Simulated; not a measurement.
Take Mg2Sn (space group Fm-3m, No. 225; a = 6.8176 Å; relaxed with 0.1 eV smearing) as the base. Axes: x, y, z lie along the cube axes.

All numbers come from an electronic-structure code, PBE, PAW, cutoff 420 eV, spin-orbit coupling left out.

It is then changed as follows: compressive biaxial strain of 1.50 % in the plane normal to [001], as in epitaxy on a mismatched substrate; the out-of-plane cell vector and the atoms relax.

**Question.** What does the calculation give for the energy relative to the base and ratio −ε⊥/ε∥ after the change?

**Answer.** The energy grows by 3.0 meV/atom; the ratio −ε⊥/ε∥ comes out as 0.73.

Stability against distortions was not tested.
